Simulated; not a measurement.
The reference is HfN in the rock salt structure (space group Fm-3m, No. 225).

```yaml
crystal:
  lattice:
    - [0.00000, 2.27394, 2.27394]
    - [2.27394, 0.00000, 2.27394]
    - [2.27394, 2.27394, 0.00000]
  atoms:
    - { symbol: N, position: [0.00000, 0.00000, 0.00000] }
    - { symbol: Hf, position: [0.50000, 0.50000, 0.50000] }
```

Cartesian axes are those of the cell as printed.

Calculations: plane-wave PAW DFT at the PBE level (unnamed code 420 eV), scalar-relativistic without spin-orbit coupling.

Base values:

```
Property           Result
---------------  --------
Volume per atom  11.76 Å³
Pressure          0.0 GPa
```

Now apply this change: tensile biaxial strain of 0.70 % in the plane normal to [001], as in epitaxy on a mismatched substrate; the out-of-plane cell vector and the atoms relax.

**Question.** How does this affect the volume per atom, energy relative to the base and pressure?

**Answer.** The volume per atom grows by 0.13 Å³, from 11.76 Å³ to 11.89 Å³; the energy rises by 2.2 meV/atom; the pressure (mean of the normal stresses, compression positive) goes from zero to -2.8 GPa.

Without a gap, meshes like the base's 18×18×18 leave anisotropic stresses uncertain by several tenths of a GPa, and small strain energies with them. Whether these cells are dynamically stable was not tested. All final runs are without spin polarisation. An odd electron count without spin: HfN.
